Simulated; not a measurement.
```
CELL_PARAMETERS angstrom
      2.52120     0.00000     0.00000
     -1.26060     2.18343     0.00000
      0.00000     0.00000    43.47288
ATOMIC_POSITIONS crystal
  C  0.00000 0.00000 0.99985
  C  0.00000 0.00000 0.03596
  C  0.66667 0.33333 0.04789
  C  0.66667 0.33333 0.08344
  C  0.33333 0.66667 0.09531
  C  0.33333 0.66667 0.13088
  C  0.00000 0.00000 0.14275
  C  0.00000 0.00000 0.17830
  C  0.66667 0.33333 0.19024
  C  0.66667 0.33333 0.22634
  C  0.00000 0.00000 0.23828
  C  0.00000 0.00000 0.27383
  C  0.33333 0.66667 0.28570
  C  0.33333 0.66667 0.32124
  C  0.66667 0.33333 0.33318
  C  0.66667 0.33333 0.36929
  C  0.33333 0.66667 0.38123
  C  0.33333 0.66667 0.41677
  C  0.00000 0.00000 0.42864
  C  0.00000 0.00000 0.46421
  C  0.66667 0.33333 0.47608
  C  0.66667 0.33333 0.51163
  C  0.33333 0.66667 0.52357
  C  0.33333 0.66667 0.55967
  C  0.66667 0.33333 0.57161
  C  0.66667 0.33333 0.60716
  C  0.00000 0.00000 0.61903
  C  0.00000 0.00000 0.65458
  C  0.33333 0.66667 0.66652
  C  0.33333 0.66667 0.70262
  C  0.00000 0.00000 0.71456
  C  0.00000 0.00000 0.75011
  C  0.66667 0.33333 0.76198
  C  0.66667 0.33333 0.79755
  C  0.33333 0.66667 0.80942
  C  0.33333 0.66667 0.84496
  C  0.00000 0.00000 0.85690
  C  0.00000 0.00000 0.89301
  C  0.33333 0.66667 0.90495
  C  0.33333 0.66667 0.94049
  C  0.66667 0.33333 0.95237
  C  0.66667 0.33333 0.98791
```

Computed with PBE (plane waves to 420 eV, PAW). Spin–orbit coupling is left out; PBE gaps are too small against experiment. Its k-point mesh 9×9×1, Fermi–Dirac width 0.01 eV.

Which polytype is this, and how does it compare with the cubic form?

C 21R (hccchcc), stacking ACBACABCBACBCABACBABC, hexagonality 29 %, space group R-3m (a stacking that need not occur in nature); +5.0 meV/atom against 3C, layer spacing over a = 0.8211 (ideal 0.8165).
